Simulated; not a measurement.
System: interstitial Cu in chalcopyrite CuGaSe2 (charge state +1). The step: a direct jump of one Cu atom; the atom moves 1.76 Å along (-0.21, 0.00, 0.12) of the unit cell; the moving atom starts with neighbours Cu at 2.43, Cu at 2.44; Ga at 2.52; Se at 2.42, Se at 2.45, Se at 2.48 Å and ends with 2 Cu at 2.43; Ga at 2.51; Se at 2.41, Se at 2.45, Se at 2.49 Å. DFT values are from the program (plane-wave PAW, 420 eV unless said) in a cell of 64 host sites, spin-restricted, static, with no finite-size correction. The charge state is imposed; whether it is stable for some Fermi level was not computed. Sites that were not tried may lie lower. For the PBE band: the saddle point's order was not checked, and it lies on a symmetry element of the cell, where a band can be held.

```
Level                                                                    Forward barrier (eV)  Cost of the band or of the saddle's single point
-----------------------------------------------------------------------  --------------------  ------------------------------------------------
CHGNet universal potential (has no charge state), its own band                           0.05                                                 -
PBE, one k-point at (0.250, 0.250, 0.250), band relaxed                                  0.07                    around 90 core-minutes (rough)
PBE, a 2×2×2 k-point mesh shifted by half a step, same geometries                        0.06                      very roughly 17 core-minutes
r2SCAN at 500 eV, one k-point at (0.250, 0.250, 0.250), same geometries            (withheld)             about 9 core-minutes (a rough figure)
```

Task: Some entries are withheld; supply them.

Result: 
- r2SCAN at 500 eV, one k-point at (0.250, 0.250, 0.250), same geometries, Forward barrier (eV): 0.13

The program is a code for electronic structure.
